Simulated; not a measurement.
# Effect of pressure 1.5 GPa on WO2

Base system: WO2 in the rutile structure (space group P4_2/mnm, No. 136; a = 4.955 Å, c = 2.671 Å).

It is then changed as follows: cell and atoms relaxed at a pressure of 1.5 GPa.

Method: PBEsol, no spin-orbit coupling. Γ-centred 10×10×17 mesh, Fermi–Dirac width 0.05 eV.

| quantity | base | changed | shift |
|---|---|---|---|
| volume per atom | 10.93 Å³ | 10.88 Å³ | -0.05 Å³ |
| density | 10.93 g/cm³ | 10.98 g/cm³ | +0.05 g/cm³ |
| lattice parameter a | 495.5 pm | 494.8 pm | -0.7 pm |
| c/a ratio | 0.539 | 0.539 | 0.000 |
| shortest interatomic distance | 196.4 pm | 196.0 pm | -0.34 pm |
| enthalpy H = E + PV relative to the base's energy | – | +0.10 eV/atom | – |
| band gap | zero | zero | – |

Final structure:

```
CELL_PARAMETERS angstrom
      4.94768     0.00000     0.00000
      0.00000     4.94768     0.00000
      0.00000     0.00000     2.66612
ATOMIC_POSITIONS crystal
  W  0.00000 0.00000 0.00000
  W  0.50000 0.50000 0.50000
  O  0.78016 0.78016 0.50000
  O  0.21984 0.21984 0.50000
  O  0.71984 0.28016 0.00000
  O  0.28016 0.71984 0.00000
```

Load acts through the strain it causes; cell and atoms are relaxed under it. Stability against distortions was not tested. No Hubbard U is applied, and correlation can decide whether such a compound is a metal. Real WO2 is a monoclinic, distorted rutile with paired W atoms along the chains; the undistorted rutile cell here is a hypothetical form. The base started from a six-atom P2_1/c cell without this pairing, too small to hold it, and relaxed to P4_2/mnm. All final runs are without spin polarisation.
